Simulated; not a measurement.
# SiC: response to strain

Base system: SiC in the zinc blende structure (space group F-43m, No. 216; a = 4.357 Å). Axes: x, y, z lie along the cube axes.

Strains are applied to the cell, with the other cell strains held at zero, and any free atomic positions relax.

Computed with PBEsol/PAW, no SOC.

Notes on the quantities. energy relative to the base: free energy F; pressure: mean of the normal stresses, compression positive.

| case | band gap | energy relative to the base | pressure | electron mass |
|---|---|---|---|---|
| base | 1.24 eV | 0 meV/atom | -0.01 GPa | 0.62 mₑ along k, 0.22 mₑ across (at X) |
| uniaxial strain ε_zz = −3.00 % | 0.90 eV | +11 meV/atom | ___ | 0.62 mₑ along k, 0.23 mₑ across (at X) |
| uniaxial strain ε_zz = −2.00 % | 1.01 eV | +5.1 meV/atom | 4.62 GPa | 0.64 mₑ along k, 0.23 mₑ across (at X) |
| uniaxial strain ε_zz = −1.50 % | 1.07 eV | +2.8 meV/atom | 3.42 GPa | 0.65 mₑ along k, 0.23 mₑ across (at X) |
| uniaxial strain ε_zz = −1.00 % | 1.13 eV | +1.3 meV/atom | 2.26 GPa | 0.66 mₑ along k, 0.23 mₑ across (at X) |
| uniaxial strain ε_zz = −0.50 % | 1.19 eV | +0.3 meV/atom | 1.11 GPa | 0.71 mₑ along k, 0.23 mₑ across (at X) |
| uniaxial strain ε_zz = +0.50 % | 1.22 eV | +0.3 meV/atom | -1.10 GPa | 0.66 mₑ along k, 0.22 mₑ across (at X) |
| uniaxial strain ε_zz = +1.50 % | 1.18 eV | +2.8 meV/atom | -3.23 GPa | 0.66 mₑ along k, 0.23 mₑ across (at X) |
| uniaxial strain ε_zz = +2.00 % | 1.16 eV | +5.0 meV/atom | ___ | 0.68 mₑ along k, 0.23 mₑ across (at X) |
| uniaxial strain ε_zz = +3.00 % | 1.11 eV | +11 meV/atom | -6.25 GPa | 0.22 mₑ along x, 0.66 mₑ along y, 0.23 mₑ along z (at X) |

### Question
Fill in the withheld entries from the trend.

### Answer

- uniaxial strain ε_zz = −3.00 %, pressure: 7.07 GPa
- uniaxial strain ε_zz = +2.00 %, pressure: -4.26 GPa

Masses are band curvatures over ±0.01 Å⁻¹ around the edge. The heavier mass, along k, scatters numerically from row to row (0.62 to 0.71 mₑ), so its changes show no trend with strain. Along k means along the line from Γ to the band edge. Whether these cells are dynamically stable was not tested.
